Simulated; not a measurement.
Sn, alloy series

Start from Sn in the diamond structure (space group Fd-3m, No. 227; a = 6.656 Å).

The other end (x = 1) is Si in the diamond structure (space group Fd-3m, No. 227): 20.46 Å³/atom, gap 0.61 eV.

Si replaces a fraction x of Sn; each row is one arrangement (x, atoms in the cell, starting space group or random), fully relaxed.

Computed with PBE (PAW; 420 eV plane waves; without spin-orbit coupling), earlier PAW set.

Notes on the quantities. mixing energy: to 0.01 eV only: unlike meshes or grids; deviation of the volume from the linear: Vegard-type) interpolation.

```tsv
case	mixing energy	shortest interatomic distance	deviation of the volume from the linear
base	–	2.882 Å	–
x(Si) = 0.125, 8 atoms, R3m	+0.07 eV/atom	2.634 Å	-0.7 %
x(Si) = 0.25, 8 atoms, R-3m	+0.17 eV/atom	2.632 Å	-1.1 %
x(Si) = 0.375, 8 atoms, Pmm2	+0.15 eV/atom	2.498 Å	-2.7 %
x(Si) = 0.5, 8 atoms, Pmm2	+0.15 eV/atom	2.409 Å	-3.7 %
x(Si) = 0.5, 6 atoms, Imm2	+0.16 eV/atom	2.466 Å	-2.9 %
x(Si) = 0.5, 8 atoms, R-3m	+0.13 eV/atom	2.359 Å	-2.5 %
x(Si) = 0.75, 4 atoms, P-4m2	+0.13 eV/atom	2.412 Å	-2.7 %
```

These are small ordered cells, not random alloys; other orderings at the same x differ. Stability against distortions was not tested. All final runs are without spin polarisation. A zero or small gap of Sn7Si, Sn5Si3, SnSi and SnSi3 can be the functional's error rather than a property of the material.
